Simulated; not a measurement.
A structure of (Ti,Ge)O2 alloy cell TiGe3O8 (anatase start) off equilibrium:

```
CELL_PARAMETERS angstrom
      1.87810    -1.87810    -4.71882
     -7.51262     0.00006    -0.00010
     -0.00006     7.51488    -0.00103
ATOMIC_POSITIONS crystal
  Ti 0.00906 0.50191 0.99677
  Ge 0.00997 0.00240 0.00035
  Ge 0.99053 0.49814 0.49670
  Ge 0.98977 0.99682 0.49894
  Ge 0.50947 0.37686 0.12830
  Ge 0.51023 0.87818 0.12606
  Ti 0.49094 0.37309 0.62823
  Ge 0.49003 0.87260 0.62465
  O  0.10414 0.27375 0.02630
  O  0.10554 0.77865 0.02419
  O  0.07603 0.26896 0.51874
  O  0.08325 0.77084 0.52204
  O  0.58271 0.39610 0.89753
  O  0.59952 0.89931 0.89943
  O  0.59041 0.39798 0.39750
  O  0.58926 0.89681 0.39774
  O  0.39446 0.09635 0.60081
  O  0.39586 0.60125 0.59869
  O  0.41675 0.10416 0.10296
  O  0.42397 0.60604 0.10626
  O  0.90959 0.47702 0.22750
  O  0.91074 0.97819 0.22726
  O  0.91729 0.47890 0.72747
  O  0.90048 0.97569 0.72557
```

These are PBE (plane waves to 420 eV, PAW) values and carry that method's errors. No spin–orbit coupling; the runs are not spin-polarised. Its k-point mesh 5×3×3, Fermi–Dirac width 0.01 eV.

What forces act on the atoms (eV/Å, in the order given), and what is the pressure?


| atom | Fx | Fy | Fz |
|---|---|---|---|
| Ti1 | -0.004 | 0.094 | 0.246 |
| Ge2 | -0.003 | 0.006 | 0.076 |
| Ge3 | -0.039 | -0.168 | -0.026 |
| Ge4 | 0.028 | 0.033 | -0.095 |
| Ge5 | 0.039 | 0.168 | 0.026 |
| Ge6 | -0.028 | -0.033 | 0.095 |
| Ti7 | 0.004 | -0.094 | -0.246 |
| Ge8 | 0.003 | -0.006 | -0.076 |
| O9 | -0.040 | -0.027 | -0.020 |
| O10 | 0.057 | -0.020 | -0.009 |
| O11 | 0.011 | 0.003 | 0.031 |
| O12 | 0.009 | 0.023 | 0.097 |
| O13 | -0.014 | -0.019 | -0.252 |
| O14 | 0.010 | 0.014 | 0.096 |
| O15 | -0.010 | -0.026 | 0.025 |
| O16 | 0.006 | 0.041 | 0.130 |
| O17 | -0.057 | 0.020 | 0.009 |
| O18 | 0.040 | 0.027 | 0.020 |
| O19 | -0.009 | -0.023 | -0.097 |
| O20 | -0.011 | -0.003 | -0.031 |
| O21 | 0.010 | 0.026 | -0.025 |
| O22 | -0.006 | -0.041 | -0.130 |
| O23 | 0.014 | 0.019 | 0.252 |
| O24 | -0.010 | -0.014 | -0.096 |

Pressure: 0.07 GPa.
